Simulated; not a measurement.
Results of PBE0 (PAW) for cubic perovskite TlCdF3.

Settings: plane-wave cutoff 460 eV, 6×6×6 k mesh, Fermi–Dirac smearing 0.01 eV, scalar-relativistic PAW data made under PBE.

Properties against volume:

| V (Å³/atom) | P (GPa) | direct gap at Γ (eV) | smallest gap on the k mesh (eV) |
|---|---|---|---|
| 16.668 | 3.68 | 9.961 | 6.117 |
| 17.107 | 1.73 | 9.666 | 6.143 |
| 17.725 | -0.57 | 9.276 | 6.174 |
| 17.984 | -1.40 | 9.121 | 6.185 |
| 18.423 | -2.65 | 8.868 | 6.201 |

The fundamental gap (6.17 eV at the equilibrium volume, on the SCF mesh) lies elsewhere than Γ–Γ.

Note: the relaxation could not lower the start's symmetry, so the cell can be a saddle point above a distorted one.

Spin–orbit coupling is not included; with these elements it can move the gap by several tenths of an eV or more.
